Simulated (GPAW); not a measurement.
Input and output of a self-consistent single point for Tl (P-3m1, 2 atoms in the cell) (GPAW).

Level of theory: PBE, GPAW PAW datasets PBE (gpaw-data 1.0.1) (plane waves; GPAW).

```
Tl
1.0
    1.72481    -2.98746     0.00000
    1.72481     2.98746     0.00000
    0.00000     0.00000     5.50344
Tl
2
Cartesian
  1.72481   0.99582   1.42586
  1.72481  -0.99582   4.12758
```

Reference input (self-consistent single point, DFT PBE, plane waves, GPAW PAW datasets PBE (gpaw-data 1.0.1)): mode = pw; ecut = 550 eV; xc = PBE; kpts = 5 5 3; mesh shift (steps) = 0 0 0; occupations.name = methfessel-paxton; occupations.width = 0.1 eV; occupations.order = 0; nbands = -10; convergence.forces = 0.001 eV/Å; symmetry.symmorphic = false; symmetry.tolerance = 0.0005. This run's input differs from it in these lines:

```diff
@@ -14,4 +14,4 @@
             xc='PBE',
-            kpts=(5, 5, 3),
-            occupations={'name': 'methfessel-paxton', 'width': 0.1, 'order': 0},
+            kpts={'size': (6, 6, 3), 'gamma': True},
+            occupations={'name': 'improved-tetrahedron-method'},
             nbands=-10,
```

Output (repeated stretches shortened):

```
     iter     time        total  log10-change:
                         energy   eigst   dens  force
iter:   1 --:--:--    -5.026317
iter:   2 --:--:--    -5.016915   -2.31  -1.65
iter:   3 --:--:--    -4.956860   -2.47  -1.68
iter:   4 --:--:--    -4.960950   -2.63  -1.97
iter:   5 --:--:--    -4.963740c  -3.73  -2.24
iter:   6 --:--:--    -4.954805c  -3.34  -2.31
iter:   7 --:--:--    -4.953500c  -4.47  -2.51
iter:   8 --:--:--    -4.953363c  -4.92  -2.78
iter:   9 --:--:--    -4.953329c  -5.71  -2.86
   [... 18 lines left out ...]
iter:  28 --:--:--    -4.953368c  -5.95  -2.88
iter:  29 --:--:--    -4.953354c  -7.01  -2.90
   [... lines left out ...]
iter: 120 --:--:--    -4.953333c -10.29c -3.05

Did not converge!

Here are some tips:

1) Make sure the geometry and spin-state is physically sound.
2) Use less aggressive density mixing.
3) Solve the eigenvalue problem more accurately at each scf-step.
4) Use a smoother distribution function for the occupation numbers.
5) Try adding more empty states.
6) Use enough k-points.
7) Don't let your structure optimization algorithm take too large steps.
8) Solve the Poisson equation more accurately.
9) Better initial guess for the wave functions.

See details here:

    https://gpaw.readthedocs.io/documentation/convergence.html
Traceback (most recent call last):
   [... frames left out ...]
gpaw.KohnShamConvergenceError: Did not converge!  See text output for help.
```

The run ended unconverged after 120 iterations. 

The starting cell has typed, rounded lattice constants, without a prior relaxation at this level. Its lattice was rescaled by up to half a per cent. One atom was moved a little off its site on purpose.

Cost on one core of a shared machine: roughly 80 s.
